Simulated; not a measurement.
# How far PBE and r2SCAN part for Cs, x(K) = 0.5, 2 atoms, Pm-3m

The reference is Cs in the bcc (W type) structure (space group Im-3m, No. 229; a = 6.1568 Å).

(Cell as relaxed with PBE.)

Levels (PAW, earlier PAW set): PBE (420 eV, without spin-orbit coupling); r2SCAN (500 eV, no spin-orbit coupling).

Each level relaxes its own structure.

| base | PBE | r2SCAN |
|---|---|---|
| volume per atom | 116.69 Å³ | 123.52 Å³ |
| lattice parameter a | 6.157 Å | 6.275 Å |
| band gap | zero | zero |

One thing is altered: K replaces 50.0 % of the Cs, ordered in a cell of 2 atoms (starting symmetry Pm-3m) and fully relaxed.

```json
[
 {"quantity": "deviation of the volume from the linear (Vegard-type) interpolation", "PBE": "-1.5 %", "r2SCAN": "___"},
 {"quantity": "band gap", "PBE": "zero", "r2SCAN": "___"}
]
```

Task: Predict the r2SCAN column.

Result: 
- deviation of the volume from the linear (Vegard-type) interpolation, r2SCAN: -1.7 %
- band gap, r2SCAN: zero

PBE's deviation of the volume from the linear lies 0.2 % above r2SCAN's; the two agree on the band gap. Neither level is exact; r2SCAN is the comparison here, not a measurement.

Each cell is one ordered arrangement of few atoms, which overstates ordering effects compared with a random alloy. Stability against distortions was not tested. The final runs are not spin-polarised.
